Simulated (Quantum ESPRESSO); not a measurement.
A self-consistent single point of a sheet of TiSe2 (3 atoms in the cell) with Quantum ESPRESSO.

Method: PBE, PseudoDojo standard norm-conserving (PBE) pseudopotentials (plane waves; Quantum ESPRESSO 7.5).

The change in words: vacuum of 6 angstrom (first run: 14 Å). Reference geometry:
```
CELL_PARAMETERS angstrom
      3.54334     0.00000     0.00000
     -1.77167     3.06862     0.00000
      0.00000     0.00000    16.94002
ATOMIC_POSITIONS crystal
  Ti 0.00000 0.00000 0.50000
  Se 0.33333 0.66667 0.58678
  Se 0.66667 0.33333 0.41322
```

Reference input (self-consistent single point, DFT, PBE, plane waves, PseudoDojo standard norm-conserving (PBE) pseudopotentials): ecutwfc = 90 Ry; occupations = smearing; smearing = gauss; degauss = 0.0099958 Ry; potentials = {Ti: Ti.upf, Se: Se.upf}; K_POINTS = automatic 6 6 1 0 0 0; conv_thr = 1e-10 Ry; mixing_beta = 0.4. This run's input differs from it in these lines:

```diff
@@ -26,5 +26,5 @@
 ATOMIC_POSITIONS bohr
-Ti    0.0000000000    0.0000000000   16.0060020074
-Se    0.0000000000    3.8658991088   18.7839076798
-Se    3.3479668367    1.9329495544   13.2280963350
+Ti    0.0000000000    0.0000000000    8.4470842808
+Se    0.0000000000    3.8658991088   11.2249924174
+Se    3.3479668367    1.9329495544    5.6691761442
 K_POINTS automatic
@@ -34,3 +34,3 @@
   -1.7716677528     3.0686185621     0.0000000000
-   0.0000000000     0.0000000000    16.9400230000
+   0.0000000000     0.0000000000     8.9400090000
```

Output (repeated stretches shortened):

```
     Self-consistent Calculation

     iteration #  1     ecut=    90.00 Ry     beta= 0.40

---- Real-time Memory Report at c_bands before calling an iterative solver
           110 MiB given to the printing process from OS
            77 MiB allocation reported by mallinfo(arena+hblkhd)
------------------

     Threshold (ethr) on eigenvalues was too large:
     Diagonalizing with lowered threshold

---- Real-time Memory Report at c_bands before calling an iterative solver
           126 MiB given to the printing process from OS
            86 MiB allocation reported by mallinfo(arena+hblkhd)
------------------

   [... lines left out ...]

---- Real-time Memory Report at c_bands before calling an iterative solver
           157 MiB given to the printing process from OS
           128 MiB allocation reported by mallinfo(arena+hblkhd)
------------------

     total energy              =    -603.89573771 Ry
     estimated scf accuracy    <          1.7E-10 Ry

     iteration # 13     ecut=    90.00 Ry     beta= 0.40

---- Real-time Memory Report at c_bands before calling an iterative solver
           157 MiB given to the printing process from OS
           128 MiB allocation reported by mallinfo(arena+hblkhd)
------------------
     End of self-consistent calculation

     the Fermi energy is     5.0141 ev

!    total energy              =    -603.89573771 Ry
     estimated scf accuracy    <          7.5E-12 Ry
     smearing contrib. (-TS)   =      -0.00085811 Ry
     internal energy E=F+TS    =    -603.89487960 Ry

     convergence has been achieved in  13 iterations

     Forces acting on atoms (cartesian axes, Ry/au):

     atom    1 type  1   force =     0.00000000    0.00000000    0.00000000
     atom    2 type  2   force =     0.00000000    0.00000000    0.03455259
     atom    3 type  2   force =     0.00000000    0.00000000   -0.03455259

     Total force =     0.048865     Total SCF correction =     0.000003

          total   stress  (Ry/bohr**3)                   (kbar)     P=       27.93
   0.00013379  -0.00000000  -0.00000000           19.68       -0.00       -0.00
  -0.00000000   0.00013379  -0.00000000           -0.00       19.68       -0.00
  -0.00000000  -0.00000000   0.00030197           -0.00       -0.00       44.42

   JOB DONE.
```

The run converged in 13 iterations. Against the reference run the free energy rises by 3.9 meV/atom and the largest force hardly changes (0.892 to 0.888 eV/Å).

The starting cell was generated: these elements placed on a structure prototype, without a prior relaxation; it need not be a known phase or ordering of this composition. Its lattice was rescaled in the plane by a random factor within 2.5 % of one. Spin polarisation is off, so a magnetic state, if there is one, cannot be reached.

Cost on one core of a shared machine: roughly 30 s.
